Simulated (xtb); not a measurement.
xtb 6.7.1, GFN1-xTB: Mg(NMe2)(Cp) (C[N](C)[Mg+].c1cc[cH-]c1), 20 atoms. The geometry is a generated start, not checked to be a minimum at this level.

```
Item                                                                                                            Value
------------------------  -------------------------------------------------------------------------------------------
method                                                                                                       GFN1-xTB
--acc                                                                                                     1 (default)
--etemp (K)                                                                                             300 (default)
detailed input (--input)  none: ANC optimiser, Lindh (1995) Hessian, microcycle=20, maxdispl=1.0, hlow=0.01 (default)
basis functions                                                                                                    58
valence electrons                                                                                                  46
```

```xyz
20

Mg    -0.3047    -0.0844     0.0205
N      0.6472     0.6726     1.4524
C      1.0520     2.0592     1.4052
C      1.5911    -0.1089     2.2169
H      1.1395     2.4449     2.4327
H      2.0284     2.2064     0.9117
H      0.3014     2.6468     0.8752
H      2.6039    -0.1059     1.7825
H      1.6652     0.3083     3.2330
H      1.2449    -1.1418     2.2920
C     -0.5279    -1.8626    -1.4465
C     -0.1334    -0.7368    -2.1969
C     -1.1683     0.2154    -2.1270
C     -2.2005    -0.3207    -1.3368
C     -1.8065    -1.6026    -0.9153
H     -0.0204    -2.8177    -1.4266
H      0.7325    -0.6815    -2.8447
H     -1.2253     1.1249    -2.7103
H     -3.1834     0.1106    -1.2034
H     -2.4356    -2.3262    -0.4145
```

The structure is relaxed from this start with --opt LEVEL for the levels crude, sloppy, loose, lax, normal, tight, vtight, extreme, once each. Up to the end of the extreme run atoms move by at most 1.4 Å along an axis.

**Question.** Choose the cheapest level whose final energy lies within 1 meV of that of extreme.

**Answer.** lax: 35 cycles against 66, ending 0.50 meV above.

```
level    cycles  energy above the extreme run (meV)  gradient norm (eV/Å)
-------  ------  ----------------------------------  --------------------
crude        14                                  83                  0.47
sloppy       24                                  12                  0.12
loose        27                                 7.6                 0.077
lax          35                                0.50                 0.029
normal       37                                0.18                 0.020
tight        39                                0.12                0.0064
vtight       47                               0.088                0.0051
extreme      66                                   —               0.00098
```
